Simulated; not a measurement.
# I on the 1x1 (0001) surface of hexagonal WC (cut with top plane W), one in a 2x2 cell, started at the site 'over C at depth 1.4 Å'

Host crystal: hexagonal WC, a metal or without a clear band gap (PBE).

Calculation: PBE (plane waves to 420 eV, PAW).

Set-up: 29 atoms, 8.4 Å thick at the start under the adsorbate (thin: gaps and levels are the slab's own); mesh 6x6x1; 0.1 eV smearing; dipole correction on; 12 atoms held, the rest relaxed; start symmetry kept, larger cells not searched; no spin, no spin-orbit, no U, no dispersion correction. At the end it is bonded to 3 W. In PBE it is, or lies within 0.03 eV of, the lowest of the starts that converged.

The adsorption energy against ½ I2(g) is -2.34 eV and the work function of the top face is 3.52 eV. The change of the work function comes out as -1.38 eV. The change of the step from the bottom to the top vacuum level, against the clean slab is -1.37 eV. The energy released by relaxation is 0.38 eV, the height of the binding atom over the mean of the host atoms within 0.3 Å of the top one comes out as 2.210 Å and the nearest host atoms of the binding atom is W at 2.81 Å, W at 2.81 Å, W at 2.81 Å. The largest move of a host atom is 0.06 Å and the cost is about 7 core-minutes (a rough figure).

A negative adsorption energy means that the adsorbate is more stable on the surface than in its reference.
